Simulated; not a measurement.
Starting geometry of a relaxation of a model of amorphous Si30N41B, as a machine-learned potential (CHGNet) left it. It is a model cell: composition and starting density were chosen by hand, and all elements were melted together.

```yaml
crystal:
  lattice:
    - [9.32994, 0.00000, 0.00000]
    - [0.00000, 9.32994, 0.00000]
    - [0.00000, 0.00000, 9.32994]
  atoms:
    - { symbol: Si, position: [0.54350, 0.55161, 0.14461] }
    - { symbol: Si, position: [0.62618, 0.79454, 0.32505] }
    - { symbol: Si, position: [0.26322, 0.54042, 0.61255] }
    - { symbol: Si, position: [0.06306, 0.68952, 0.36633] }
    - { symbol: Si, position: [0.17968, 0.18343, 0.94213] }
    - { symbol: Si, position: [0.37575, 0.94112, 0.47872] }
    - { symbol: Si, position: [0.79714, 0.28917, 0.40889] }
    - { symbol: Si, position: [0.99187, 0.22910, 0.18336] }
    - { symbol: Si, position: [0.48048, 0.28072, 0.46852] }
    - { symbol: Si, position: [0.92532, 0.48244, 0.65560] }
    - { symbol: Si, position: [0.35609, 0.09676, 0.22657] }
    - { symbol: Si, position: [0.07462, 0.46866, 0.86913] }
    - { symbol: Si, position: [0.86683, 0.24572, 0.89399] }
    - { symbol: Si, position: [0.32071, 0.89127, 0.84651] }
    - { symbol: Si, position: [0.76539, 0.78464, 0.67672] }
    - { symbol: Si, position: [0.32132, 0.66965, 0.30627] }
    - { symbol: Si, position: [0.59164, 0.08513, 0.84238] }
    - { symbol: Si, position: [0.60772, 0.83172, 0.99628] }
    - { symbol: Si, position: [0.89218, 0.90770, 0.19346] }
    - { symbol: Si, position: [0.66051, 0.01471, 0.54503] }
    - { symbol: Si, position: [0.29701, 0.34894, 0.20618] }
    - { symbol: Si, position: [0.97969, 0.95362, 0.86615] }
    - { symbol: Si, position: [0.53318, 0.60396, 0.87668] }
    - { symbol: Si, position: [0.11439, 0.72625, 0.04139] }
    - { symbol: Si, position: [0.92986, 0.16133, 0.60034] }
    - { symbol: Si, position: [0.12204, 0.93346, 0.66646] }
    - { symbol: Si, position: [0.37243, 0.36014, 0.75440] }
    - { symbol: Si, position: [0.07432, 0.99799, 0.37868] }
    - { symbol: Si, position: [0.97704, 0.47265, 0.20035] }
    - { symbol: Si, position: [0.74599, 0.55096, 0.42776] }
    - { symbol: N, position: [0.58262, 0.45105, 0.98956] }
    - { symbol: N, position: [0.17223, 0.72141, 0.21583] }
    - { symbol: N, position: [0.97330, 0.86146, 0.02965] }
    - { symbol: N, position: [0.23486, 0.75189, 0.91478] }
    - { symbol: N, position: [0.42008, 0.24909, 0.30026] }
    - { symbol: N, position: [0.48090, 0.95923, 0.92672] }
    - { symbol: N, position: [0.49452, 0.08769, 0.50867] }
    - { symbol: N, position: [0.91620, 0.11591, 0.77731] }
    - { symbol: N, position: [0.00936, 0.21275, 0.00579] }
    - { symbol: N, position: [0.41051, 0.54626, 0.74950] }
    - { symbol: N, position: [0.29378, 0.19199, 0.08510] }
    - { symbol: N, position: [0.64462, 0.38088, 0.45345] }
    - { symbol: N, position: [0.03624, 0.55123, 0.03485] }
    - { symbol: N, position: [0.25511, 0.00234, 0.34502] }
    - { symbol: N, position: [0.11732, 0.35440, 0.24433] }
    - { symbol: N, position: [0.50049, 0.69483, 0.04068] }
    - { symbol: N, position: [0.34235, 0.36351, 0.57028] }
    - { symbol: N, position: [0.70379, 0.88360, 0.16663] }
    - { symbol: N, position: [0.30226, 0.88676, 0.64674] }
    - { symbol: N, position: [0.44241, 0.80469, 0.35989] }
    - { symbol: N, position: [0.09846, 0.54321, 0.69958] }
    - { symbol: N, position: [0.21440, 0.33931, 0.85390] }
    - { symbol: N, position: [0.17065, 0.01903, 0.84648] }
    - { symbol: N, position: [0.79278, 0.12004, 0.47971] }
    - { symbol: N, position: [0.92707, 0.57103, 0.34417] }
    - { symbol: N, position: [0.89950, 0.41233, 0.82591] }
    - { symbol: N, position: [0.21953, 0.63618, 0.46139] }
    - { symbol: N, position: [0.49952, 0.24866, 0.81919] }
    - { symbol: N, position: [0.79662, 0.60627, 0.60002] }
    - { symbol: N, position: [0.96442, 0.84092, 0.71895] }
    - { symbol: N, position: [0.07918, 0.06789, 0.54785] }
    - { symbol: N, position: [0.97436, 0.06638, 0.24554] }
    - { symbol: N, position: [0.67829, 0.98068, 0.72077] }
    - { symbol: N, position: [0.92967, 0.33680, 0.54034] }
    - { symbol: N, position: [0.65043, 0.61537, 0.28489] }
    - { symbol: N, position: [0.68985, 0.84055, 0.49475] }
    - { symbol: N, position: [0.67445, 0.72928, 0.84110] }
    - { symbol: N, position: [0.97193, 0.84639, 0.36104] }
    - { symbol: N, position: [0.69932, 0.19781, 0.95577] }
    - { symbol: N, position: [0.84627, 0.33078, 0.22852] }
    - { symbol: N, position: [0.37973, 0.51256, 0.22241] }
    - { symbol: B, position: [0.59217, 0.30944, 0.93198] }
```

These are PBE, scalar-relativistic without spin-orbit coupling (plane waves to 420 eV, PAW) values and carry that method's errors. Sampling: the zone centre alone; Fermi-Dirac width 0.02 eV; no spin polarisation. The cell may change its shape at fixed volume.

Cut-offs for bonds: Si-Si 2.60 Å, Si-N 2.30 Å, Si-B 2.28 Å, N-N 1.70 Å, N-B 1.86 Å, B-B 1.97 Å. Two cations that share two anions don't count as bonded, nor two that share one unless they lie closer than Si-Si 2.38 Å, Si-B 2.09 Å, B-B 1.80 Å.

Q: What does the relaxation do?

A: The energy falls by 62 meV/atom in 45 steps, and the largest force component goes from 1.11 to 0.030 eV/Å. The calculation finished and met its thresholds. Stress components of up to 0.7 GPa stay. Mean coordination at one set of cut-offs (metal atoms count anions alone where O, N, F or Cl are present): Si 4.00 to 4.03, N 3.00 to 3.02, B 3.00 to 3.00. A later run seeded with moments lost them.

Q: Which 6 atoms move most, and how (Å, apart from the cell's own change and a common shift)?

A: 
| atom | dx | dy | dz |
|---|---|---|---|
| N63 | -1.59 | 0.26 | 0.28 |
| N36 | 0.21 | 0.40 | 1.16 |
| Si17 | -0.50 | 0.36 | 0.50 |
| Si14 | 0.03 | 0.12 | -0.60 |
| Si18 | 0.02 | 0.26 | 0.50 |
| Si20 | -0.43 | 0.01 | 0.33 |
